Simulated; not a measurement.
An input (r2SCAN (PAW, no spin-orbit coupling), earlier PAW set):

Input:
```yaml
crystal:
  lattice:
    - [3.0972191025, 0, 0]
    - [0, 3.0972191025, 0]
    - [0, 0, 8.7534052389]
  atoms:
    - { symbol: N, position: [0, 0, 0] }
    - { symbol: N, position: [0.5, 0.5, 0.7516960267] }
    - { symbol: N, position: [0, 0, 0.5] }
    - { symbol: N, position: [0.5, 0.5, 0.2483039733] }
    - { symbol: Nb, position: [0, 0, 0.7472963263] }
    - { symbol: Nb, position: [0.5, 0.5, 0.5] }
    - { symbol: Nb, position: [0, 0, 0.2527036737] }
    - { symbol: Ta, position: [0.5, 0.5, 0] }
basis: { ecutwfc: 500, ecutrho_ratio: 4, xc_grid: 4, fft_grid_basis: typed }
kpoints: { mp_grid: { grid: [15, 15, 6] } }
hamiltonian:
  xc: r2scan
  dispersion: none
  pseudopotentials: { paw: { folder: ./paw }, kind: paw }
scf: { occupations: { method: fermi_dirac, width: 0.05 }, convergence: { dr2_threshold: 0.0000000008 } }
output: { forces: true, stress: true }
checkpoint: { write: state.ck, write_every: 1000 }
```

Q: Which symmetry and how many k-points will the program report, and about how many plane waves at Γ?

A: Space group P4/mmm (ITA 123) with 16 operations, k-points 144 of 1350, and 2111 plane waves at Γ.

Q: And the final pressure?

A: 6.79 GPa (compression positive).

Single points use the geometry relaxed with PBEsol. Stability against distortions was not tested. All final runs are without spin polarisation. The cell was made from NbN by this change: x(Ta) = 0.25, 8 atoms, P4/mmm.
